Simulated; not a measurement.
Base system: BeTe in the zinc blende structure (space group F-43m, No. 216; a = 5.664 Å). Axes: x, y, z lie along the cube axes.

Modification: compressive biaxial strain of 0.36 % in the plane normal to [001], as in epitaxy on a mismatched substrate; the out-of-plane cell vector and the atoms relax.

Levels (PAW): PBE (420 eV, without spin-orbit coupling); PBE+SOC (420 eV, with spin-orbit coupling).

The geometry is relaxed with PBE.

| Item | Result |
|---|---|
| PBE gap character | indirect, Γ → X |
| PBE valence-band top at Γ | 0.00, 0.00, -0.03 eV |
| PBE smallest direct gap | 3.62 eV |

Problem. What does PBE+SOC give at this geometry for the gap character, valence-band top at Γ, smallest direct gap and hole mass?

Solution. The gap character remains indirect, Γ → X; the valence-band top at Γ (three highest Kramers pairs, from the VBM) goes from 0.00, 0.00, -0.03 eV to 0.00, -0.02, -0.95 eV; the smallest direct gap drops by 0.326 eV, from 3.62 eV to 3.30 eV; the hole mass amounts to 0.32 mₑ out of plane, 0.24 mₑ in plane (at Γ).

Single points use the geometry relaxed with PBE. Differences between runs with and without spin-orbit coupling are approximate. Spin-orbit coupling, missing from the scalar runs, can matter with Te. Masses are band curvatures over ±0.01 Å⁻¹ around the edge. Whether these cells are dynamically stable was not tested. k-point labels follow each cell's own Brillouin zone.
